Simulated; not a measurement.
**How the band gap of TeO2 (P2₁2₁2₁, No. 19) moves with the method**

No measured value is used here.

| level (code) | value (eV) | cell (Å³/atom) |
|---|---|---|
| LDA+SOC | 2.76 (indirect) | 15.23 |
| PBEsol | 2.91 | 15.14 |
| r²SCAN | ? | 15.23 |
| PBE0 | 4.98 | 16.37 |
| G0W0@PBEsol+SOC | 4.37 | 15.13 |

### Question
Fill in the missing entries.

### Answer

- r²SCAN, value (eV): 3.34

Computed values are for a static lattice. Spin–orbit coupling is included only where a level's name says +SOC; with heavier elements it mostly lowers gaps and can invert bands.  G0W0@PBEsol+SOC: the correction to the complete basis was taken at k points off the band edges. G0W0@PBEsol+SOC: spin–orbit coupling enters as the shift of the gap found with a semilocal functional. Values are at the measured cell; PBEsol at the level's own equilibrium cell; PBE0 at the level's own relaxed cell. Cutoffs and k meshes differ between the levels. The program's density-functional and Hartree–Fock values are scalar-relativistic unless marked +SOC, with PAW data made under PBE.
